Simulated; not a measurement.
The reference is HgTe in the zinc blende structure (space group F-43m, No. 216; a = 6.435 Å). Axes: x, y, z lie along the cube axes.

Computed with LDA, PAW, 420 eV (scalar-relativistic without spin-orbit coupling).

Before the change:

```
Property                        Result
-----------------------------  -------
Shortest interatomic distance  2.786 Å
```

It is then changed as follows: biaxial strain +0.50 %, plane normal [001], relaxed out of plane (Cartesian); in-plane vectors clamped, the third vector and the atoms free.

### Question
Estimate the effect on the shortest interatomic distance.

### Answer
The shortest interatomic distance grows by 0.003 Å, from 2.786 Å to 2.789 Å.

Stability against distortions was not tested. All final runs are without spin polarisation.
